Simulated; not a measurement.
## Response to strain in HfO2

The parent structure is HfO$_{2}$ in the fluorite structure (space group Fm-3m, No. 225; a = 5.098 Å). Axes: x, y, z lie along the cube axes.

Strains are applied to the cell and any free atomic positions relax.

Level of theory: PBE, spin-orbit coupling left out.

Notes on the quantities. pressure: mean of the normal stresses, compression positive; energy relative to the base: free energy F.

```tsv
change	pressure	energy relative to the base	shortest interatomic distance
base	0.00 GPa	0 meV/atom	2.207 Å
tensor shear ε_xy = +1.43 %	0.12 GPa	+1.8 meV/atom	2.192 Å
tensor shear ε_xy = +2.00 %	0.22 GPa	+3.6 meV/atom	2.186 Å
tensor shear ε_xy = +0.86 %	0.05 GPa	+0.7 meV/atom	2.198 Å
tensor shear ε_xy = +0.57 %	0.02 GPa	+0.3 meV/atom	2.201 Å
tensor shear ε_xy = +1.71 %	0.16 GPa	+2.6 meV/atom	2.189 Å
tensor shear ε_xy = +1.14 %	0.08 GPa	+1.2 meV/atom	2.195 Å
tensor shear ε_xy = +0.29 %	0.01 GPa	+0.1 meV/atom	2.204 Å
```

Whether these cells are dynamically stable was not tested. This is not the structure that HfO2 has at room temperature and ambient pressure.
